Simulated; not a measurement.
Cell and atoms of amorphous Al$_{28}$O$_{45}$La$_{2}$:

```
Al28La2O45
1.0
    9.45899     0.00000     0.00000
    0.00000     9.45899     0.00000
    0.00000     0.00000     9.45899
Al O La
28 45 2
Direct
  0.80115   0.98505   0.02539
  0.83156   0.71038   0.58543
  0.07680   0.06869   0.86221
  0.76028   0.62093   0.05810
  0.85255   0.46841   0.34129
  0.72024   0.99996   0.57687
  0.49652   0.70814   0.61393
  0.13790   0.79822   0.65706
  0.49290   0.50253   0.04784
  0.58666   0.23655   0.07979
  0.26783   0.75158   0.02987
  0.53195   0.53616   0.30939
  0.06691   0.46511   0.54478
  0.27314   0.59166   0.78769
  0.37416   0.00399   0.65579
  0.29890   0.27340   0.88040
  0.12120   0.07303   0.51871
  0.92293   0.25416   0.67137
  0.44957   0.35285   0.64720
  0.83701   0.14821   0.33334
  0.38562   0.19164   0.35887
  0.31960   0.07480   0.11616
  0.66471   0.31453   0.49015
  0.01724   0.41558   0.91357
  0.18710   0.51331   0.20165
  0.71649   0.48899   0.76358
  0.95872   0.76159   0.89984
  0.06669   0.27248   0.24513
  0.55445   0.94236   0.63486
  0.19661   0.42326   0.83764
  0.44453   0.32070   0.98058
  0.42435   0.53262   0.68447
  0.94551   0.78297   0.71360
  0.98631   0.22980   0.86134
  0.67655   0.65271   0.67328
  0.85586   0.61107   0.22004
  0.60508   0.39048   0.17869
  0.46268   0.32523   0.46058
  0.58545   0.65717   0.15782
  0.98433   0.95140   0.97138
  0.15692   0.74942   0.87296
  0.77991   0.79993   0.99002
  0.31875   0.06472   0.47955
  0.89898   0.43652   0.73306
  0.02039   0.10668   0.35571
  0.68406   0.11728   0.98199
  0.23319   0.11746   0.95932
  0.10151   0.87756   0.48806
  0.10315   0.38503   0.08915
  0.48809   0.69159   0.42614
  0.67178   0.12538   0.43405
  0.67746   0.48518   0.41538
  0.36927   0.50042   0.21542
  0.93018   0.58183   0.95459
  0.86601   0.07725   0.65713
  0.24066   0.19273   0.23892
  0.85513   0.30706   0.48576
  0.63534   0.33997   0.67649
  0.34058   0.80604   0.67632
  0.16022   0.60351   0.63106
  0.34959   0.89474   0.11372
  0.10406   0.43267   0.35439
  0.80132   0.99391   0.21564
  0.37905   0.19831   0.72568
  0.37533   0.62094   0.95183
  0.48583   0.12021   0.20602
  0.87589   0.29988   0.22601
  0.77444   0.84958   0.47153
  0.65757   0.51169   0.93673
  0.16525   0.00663   0.70643
  0.09912   0.27064   0.58885
  0.15219   0.69065   0.16270
  0.92968   0.58983   0.48087
  0.98020   0.81647   0.29470
  0.56810   0.86953   0.28101
```

Methods: PBE, scalar-relativistic without spin-orbit coupling; r2SCAN, scalar-relativistic without spin-orbit coupling; HSE06, scalar-relativistic without spin-orbit coupling. Neutral PBE cell, which sets geometry, pressure and energy: sampling: a 2×2×2 Γ-centred mesh; Fermi-Dirac width 0.02 eV; no spin polarisation. Exact exchange is cut at the faces of this 9 Å cell, which leaves hybrid gaps a finite-size error.

It comes from a melt-quench run on a machine-learned potential (CHGNet), relaxed afterwards by DFT. O atoms were pushed apart during the dynamics, to hinder bonds among them. The hot cell started wider than the set density and was brought back towards it in steps. It is the lowest in DFT energy of 2 quenches. It is a model cell: composition and starting density were chosen by hand, and all elements were melted together. No dispersion term was used. The quench was far faster than any real one, so the model tends to hold more defects than a real film. One small periodic cell is one sample of the glass; other quenches scatter about these values. The volume was held where the preparation left it.

### Question
Give the pressure, the energy against reference phases and the spacing of the highest filled and lowest empty levels.

### Answer

```yaml
Pressure on a 2×2×2 Γ-centred mesh: 3.09 GPa
Largest force and stress component on that mesh (the relaxation ran on the zone centre alone): 0.04 eV/Å and 5.7 GPa
Energy relative to corundum + rhombohedral LaAlO3 (lowest mix at this level among the phases computed, not always the ambient ones): 0.174 eV/atom
Level gap on a 2×2×2 Γ-centred mesh (PBE): 3.46 eV
Level gap at the zone centre (PBE): 3.46 eV
Level gap at the zone centre (r2SCAN): 4.05 eV
Level gap at the zone centre (HSE06): 5.13 eV
Distance between the nearest levels spread over more than a fifth of the atoms or a third of the atoms of their main element (six at least) (PBE, zone centre): 4.03 eV
```

### Question
At PBE and the zone centre, how localised are the states just below and above the Fermi level (participation number: the atoms over which a state spreads)?

### Answer
The highest filled state is spread over 3.7 atoms' worth, largest on O37, with weights by element (charge in smoothed Voronoi cells) O 0.95, Al 0.05, La 0.00. The lowest empty state is spread over 50.8 atoms' worth, largest on La75, with weights by element (charge in smoothed Voronoi cells) O 0.57, Al 0.34, La 0.09.

At PBE the levels at the filled edge of the gap are localised (band-tail or defect states), and the nearest spread-out levels lie 4.0 eV apart at the zone centre.

Bonds are counted up to Al-Al 2.66 Å, Al-O 2.20 Å, Al-La 3.31 Å, O-O 1.58 Å, O-La 3.00 Å, La-La 3.96 Å. Two cations that share two anions don't count as bonded, nor two that share one unless they lie closer than Al-Al 2.59 Å, Al-La 3.22 Å, La-La 3.85 Å.

Added carriers, by PBE, scalar-relativistic without spin-orbit coupling on the zone centre alone. Charged cells keep the cell fixed and stand in a uniform background, with no image correction, at a width of 0.01 eV; where the count is odd the moment is locked at 1 μB, unless the neutral cell bore moments. Each starts from the undistorted neutral geometry alone. PBE's self-interaction favours spread-out carriers, so it can miss traps that a hybrid finds.

### Question
What happens at PBE when the cell takes an extra electron and the atoms relax?

### Answer
Relaxation lowers the charged cell by 0.04 eV. The largest moves are O29 0.07 Å, Al7 0.05 Å, Al13 0.04 Å, La74 0.04 Å. The level that holds the added charge spreads over 53.0 atoms' worth, most on La75 (weight 0.05): a carrier spread over the cell. No bond crosses its cut-off with a change of over 0.15 Å (metal-metal contacts aside). Made neutral again at that geometry, the cell lies +0.04 eV from the neutral start.

### Question
What happens at PBE when the cell takes a hole and the atoms relax?

### Answer
Relaxation lowers the charged cell by 0.17 eV. The largest moves are O37 0.12 Å, O36 0.08 Å, O62 0.08 Å, Al5 0.08 Å. The level that was emptied spreads over 7.9 atoms' worth, most on O37 (weight 0.25): a partly localised carrier. No bond crosses its cut-off with a change of over 0.15 Å (metal-metal contacts aside). Made neutral again at that geometry, the cell lies +0.29 eV from the neutral start.
